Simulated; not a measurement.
A structure of (PbTe)7/(SnTe)9 rock salt (110) superlattice on PbTe off equilibrium:

```xyz
32
Lattice="4.6453 0.0000 0.0000 0.0000 6.5687 0.0000 0.0000 0.0000 36.3497" Properties=species:S:1:pos:R:3 pbc="T T T"
Pb     0.0000     0.0000     0.0000
Te     0.0000     3.2843     0.0000
Pb     2.3226     3.2843     2.3226
Te     2.3226     0.0000     2.3226
Pb     0.0000     0.0000     4.6453
Te     0.0000     3.2843     4.6453
Pb     2.3226     3.2843     6.9679
Te     2.3226     0.0000     6.9679
Pb     0.0000     0.0000     9.2906
Te     0.0000     3.2843     9.2906
Pb     2.3226     3.2843    11.6132
Te     2.3226     0.0000    11.6132
Pb     0.0000     0.0000    13.9359
Te     0.0000     3.2843    13.9359
Sn     2.3226     3.2843    16.2134
Te     2.3226     0.0000    16.2134
Sn     0.0000     0.0000    18.4457
Te     0.0000     3.2843    18.4457
Sn     2.3226     3.2843    20.6781
Te     2.3226     0.0000    20.6781
Sn     0.0000     0.0000    22.9104
Te     0.0000     3.2843    22.9104
Sn     2.3226     3.2843    25.1428
Te     2.3226     0.0000    25.1428
Sn     0.0000     0.0000    27.3752
Te     0.0000     3.2843    27.3752
Sn     2.3226     3.2843    29.6075
Te     2.3226     0.0000    29.6075
Sn     0.0000     0.0000    31.8399
Te     0.0000     3.2843    31.8399
Sn     2.3226     3.2843    34.0722
Te     2.3226     0.0000    34.0722
```

These are PBE (plane waves to 420 eV, PAW) values and carry that method's errors. Spin–orbit coupling is left out. Its k-point mesh 7×5×1, Fermi–Dirac width 0.01 eV.

Problem. What forces act on the atoms (eV/Å, in the order given), and what is the pressure?

Solution. 
| atom | Fx | Fy | Fz |
|---|---|---|---|
| Pb1 | 0.000 | 0.000 | 0.098 |
| Te2 | 0.000 | 0.000 | -0.123 |
| Pb3 | 0.000 | 0.000 | 0.016 |
| Te4 | 0.000 | 0.000 | 0.014 |
| Pb5 | 0.000 | 0.000 | 0.002 |
| Te6 | 0.000 | 0.000 | -0.004 |
| Pb7 | 0.000 | 0.000 | 0.000 |
| Te8 | 0.000 | 0.000 | 0.000 |
| Pb9 | 0.000 | 0.000 | -0.002 |
| Te10 | 0.000 | 0.000 | 0.004 |
| Pb11 | 0.000 | 0.000 | -0.016 |
| Te12 | 0.000 | 0.000 | -0.014 |
| Pb13 | 0.000 | 0.000 | -0.098 |
| Te14 | 0.000 | 0.000 | 0.123 |
| Sn15 | 0.000 | 0.000 | -0.083 |
| Te16 | 0.000 | 0.000 | 0.128 |
| Sn17 | 0.000 | 0.000 | -0.008 |
| Te18 | 0.000 | 0.000 | -0.019 |
| Sn19 | 0.000 | 0.000 | -0.001 |
| Te20 | 0.000 | 0.000 | 0.004 |
| Sn21 | 0.000 | 0.000 | -0.005 |
| Te22 | 0.000 | 0.000 | 0.000 |
| Sn23 | 0.000 | 0.000 | 0.000 |
| Te24 | 0.000 | 0.000 | 0.000 |
| Sn25 | 0.000 | 0.000 | 0.005 |
| Te26 | 0.000 | 0.000 | 0.000 |
| Sn27 | 0.000 | 0.000 | 0.001 |
| Te28 | 0.000 | 0.000 | -0.004 |
| Sn29 | 0.000 | 0.000 | 0.008 |
| Te30 | 0.000 | 0.000 | 0.019 |
| Sn31 | 0.000 | 0.000 | 0.083 |
| Te32 | 0.000 | 0.000 | -0.128 |

Pressure: -0.67 GPa.
